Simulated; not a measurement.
Worked sum: energy of one form of YOF over another

This concerns the energy of one form of YOF over another. The value is E(A) − E(B), in meV per atom.

A: YOF (R-3m), 6 atoms in the cell; this is a cell whose start was taken from, or built on, an entry of a structure database, and that this text hasn't matched to a measured one.
```yaml
crystal:
  lattice:
    - [-1.90984, 3.30794, 0.00000]
    - [-3.81968, 0.00000, 0.00000]
    - [-1.90984, 1.10265, 6.36781]
  atoms:
    - { symbol: Y, position: [0.24084, 0.24084, 0.27748] }
    - { symbol: Y, position: [0.75916, 0.75916, 0.72252] }
    - { symbol: F, position: [0.37005, 0.37005, 0.88984] }
    - { symbol: F, position: [0.62995, 0.62995, 0.11016] }
    - { symbol: O, position: [0.12179, 0.12179, 0.63464] }
    - { symbol: O, position: [0.87821, 0.87821, 0.36536] }
```

B: YOF (P4/nmm), 6 atoms in the cell; this is a cell whose start was taken from, or built on, an entry of a structure database, and that this text hasn't matched to a measured one.
```yaml
crystal:
  lattice:
    - [3.85976, 0.00000, 0.00000]
    - [0.00000, 3.85976, 0.00000]
    - [0.00000, 0.00000, 5.49976]
  atoms:
    - { symbol: Y, position: [0.50000, 0.00000, 0.70956] }
    - { symbol: Y, position: [0.00000, 0.50000, 0.29044] }
    - { symbol: O, position: [0.00000, 0.00000, 0.50000] }
    - { symbol: O, position: [0.50000, 0.50000, 0.50000] }
    - { symbol: F, position: [0.50000, 0.50000, 0.00000] }
    - { symbol: F, position: [0.00000, 0.00000, 0.00000] }
```

Setting: static, neutral cells (PAW) whose structures rest at the PBE level. The program runs with its default PAW set. Other levels take these structures. The lattices are those relaxed with PBE, so at other levels the solids can be strained, which adds to the spread. The energies below hold no dispersion term.

Total energies of the cells in eV, at zero smearing width. They compare only within one column; the weights balance every element.

```
cell             atoms  weight           PBE          RPBE
---------------  -----  ------  ------------  ------------
A: YOF (R-3m)        6      +1  -10461.67640  -10482.58845
B: YOF (P4/nmm)      6      −1  -10461.62884  -10482.58045
```

PBE: (-10461.67640) − (-10461.62884) = -0.048 eV; dividing by 6 atoms gives -8 meV/atom.

RPBE: (-10482.58845) − (-10482.58045) = -0.008 eV; dividing by 6 atoms gives -1 meV/atom.

What follows from the PBE value: Against the thermal energy at 300 K, k_BT = 25.9 meV, the difference of 7.9 meV per atom is 0.31 k_BT. To turn the order at 1000 K, where k_BT = 86.2 meV, the higher one would need 0.092 k_B per atom more entropy.
